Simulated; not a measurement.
A user runs the unnamed code on the (001) slab of SiNi (cut from a parent of space group no. 62; 16 atoms in the cell) and asks whether the run is sound. The aim is a self-consistent single point with DFT, revPBE, plane waves, PAW files made with PBE.

Input as run:

Unnamed-code input:
```yaml
# NiSi
crystal:
  lattice:
    - [3.271480, 0.000000, 0.000000]
    - [0.000000, 5.064417, 0.000000]
    - [0.000000, 0.000000, 22.548100]
  atoms:
    - { symbol: Si, position: [0.750000, 0.821090, 0.363374] }
    - { symbol: Si, position: [0.250000, 0.178910, 0.322706] }
    - { symbol: Si, position: [0.250000, 0.678910, 0.486884] }
    - { symbol: Si, position: [0.750000, 0.321090, 0.446215] }
    - { symbol: Si, position: [0.750000, 0.821090, 0.610393] }
    - { symbol: Si, position: [0.250000, 0.178910, 0.569724] }
    - { symbol: Si, position: [0.250000, 0.678910, 0.733902] }
    - { symbol: Si, position: [0.750000, 0.321090, 0.693234] }
    - { symbol: Ni, position: [0.250000, 0.507950, 0.389607] }
    - { symbol: Ni, position: [0.750000, 0.492050, 0.296473] }
    - { symbol: Ni, position: [0.750000, 0.992050, 0.266098] }
    - { symbol: Ni, position: [0.250000, 0.007950, 0.419982] }
    - { symbol: Ni, position: [0.250000, 0.507950, 0.636626] }
    - { symbol: Ni, position: [0.750000, 0.492050, 0.543491] }
    - { symbol: Ni, position: [0.750000, 0.992050, 0.513116] }
    - { symbol: Ni, position: [0.250000, 0.007950, 0.667001] }
basis:
  ecutwfc: 420.0
  ecutrho_ratio: 1
kpoints:
  mp_grid:
    grid: [5, 3, 1]
hamiltonian:
  xc: revpbe
  pseudopotentials:
    paw: { folder: ./paw }
    kind: paw
scf:
  occupations:
    method: gaussian
    width: 0.136
output:
  forces: true
  eigenvalues: true
  stress: true
```

The program printed (abridged):

```
   [... lines left out ...]
Pseudopotential: Ni, paw, valence charge 18
Crystal: 16 atoms, lattice volume = 373.580 Å³
Basis set: ecut = 420 eV, 7345 PW (Γ), exchange–correlation on 32×60×240 points (8 copies of the dense FFT grid, shifted against one another)
Bands: 106, of which v1, the nominal top of the filled ones, is band 88 counted from 1 (87 counted from 0)
Symmetry: 2 space group operations
Space group: Pm (ITA 6), of the structure as read, at distance tolerance 7.2e-5 Å
k-points: 6 of 15 (time reversal used)
PAW frozen core: Si, regenerated for the run's functional, and the local potential with it
PAW frozen core: Ni, regenerated for the run's functional, and the local potential with it
Initial density: superposition of atomic densities (neutral atoms: chi_scale 0, normalization atom)
Initial wavefunctions: pseudopotential atomic-orbital guess
Eigensolver: davidson
Functional: x = revpbe(κ = 1.245, μ = 0.2195149727645171), c = pbe(β = 0.06672455060314922)
SCF iter   1: F=—  HF=-51874.434681 eV  |F-HF|=—  |Δ(HF+E_count)|=         —  Δρ=1.11e-1  dr2=7.53e1  ethr=3.10e-3  ⟨swp⟩=9.3  Hψ=3201  notcnv=0  defer=4
all-band conjugate gradients solve this SCF's bands
preconditioner: auto → LDOS
SCF iter   2: F=—  HF=-51876.247095 eV  |F-HF|=—  |Δ(HF+E_count)|=    1.81e0  Δρ=2.04e-1  dr2=1.25e2  ethr=3.10e-3  ⟨swp⟩=4.0  Hψ=1531  notcnv=0  defer=67
   [... lines left out ...]
SCF iter  15: F=—  HF=-51865.845176 eV  |F-HF|=—  |Δ(HF+E_count)|=   4.98e-7  Δρ=1.81e-5  dr2=8.38e-7  ethr=1.50e-9  ⟨swp⟩=2.0  Hψ=850  notcnv=0  defer=49
SCF iter  16: F=—  HF=-51865.845178 eV  |F-HF|=—  |Δ(HF+E_count)|=   1.42e-6  Δρ=7.96e-6  dr2=2.42e-7  ethr=4.76e-10  ⟨swp⟩=2.8  Hψ=1139  notcnv=0  defer=49
SCF iter  17: F=-51865.845178 eV  HF=-51865.845178 eV  |F-HF|=4.61e-8  |Δ(HF+E_count)|=   2.16e-8  Δρ=3.73e-6  dr2=6.31e-8  ethr=5.68e-11  ⟨swp⟩=17.7  Hψ=3762  notcnv=0
SCF 1 converged in 17 iterations: F = -51865.845178 eV  dr2 = 6.31e-8
Free energy (F): -51865.845178 eV
Internal energy: -51865.757941 eV  (E = F + TS)
E sigma→0 (E₀):  -51865.801559 eV
Entropy (-TS):   -0.087236 eV (-5.452 meV/atom)
Fermi energy:    5.514728 eV
--- Forces (eV/Å), atoms counted from 1 ---
  atom   1  Si    -0.00000000    -0.11857528    -0.97426469
  atom   2  Si    -0.00000000     0.02062243    -1.43349471
  atom   3  Si    -0.00000000    -0.16640656    -0.01617440
  atom   4  Si     0.00000000     0.18958185     0.13436317
  atom   5  Si     0.00000000     0.03205076     0.22869720
  atom   6  Si    -0.00000000    -0.06452263     0.05826772
  atom   7  Si     0.00000000    -0.88246783     0.59139862
   [... lines left out ...]
  P = ⅓ Tr σ = 22.4959 GPa (224.959 kbar)
  The stress holds the Pulay correction, which leaves out the density cutoff's part. Without it, at fixed plane waves, as pw.x and ABINIT print it …
   [... lines left out ...]
```

Question: Can these results be used? Check the input.

Answer: The run is not sound. The fault is a density cutoff or grid that is too coarse. The charge density holds wave vectors up to twice those of the orbitals (four times the energy cutoff), and augmentation charges need more still. To fix it, restore the density cutoff. The run converged in 17 iterations without an error; against the sound input the free energy falls by 795 meV/atom and the largest force goes from 1.539 to 1.434 eV/Å. The full log also holds (shortened here): “WARN basis.ecutrho_ratio = 1 (ecutrho = 420 eV) is below the records' recommended cutoff”.

An input that runs soundly differs in these lines (not the only fix; some lines may just follow from the change or write a value another way):
```diff
-  ecutrho_ratio: 1
```

With that input, the run converged in 15 iterations: free energy E − TS (on the zero of these files) -51853.1287 eV; Fermi level (on the code's own zero) 5.57 eV; pressure averaged over the cell with its vacuum 4.19 GPa; largest force (vector length) 1.539 eV/Å (DFT, revPBE, plane waves, PAW files made with PBE).

On the sound input: the starting cell comes from a database of computed structures (which also holds hypothetical and non-ambient phases and stackings), without a prior relaxation at this level. The slab is cut from that crystal, and its faces are unrelaxed. Its lattice was rescaled in the plane by a random factor within 2.5 % of one. Spin polarisation is off. The two faces of this cut differ, and no dipole correction was used. Forces in this geometry exceed 1 eV/Å. Without a gap this mesh is coarse (it stands for a supercell whose shortest in-plane vector is 15 Å).
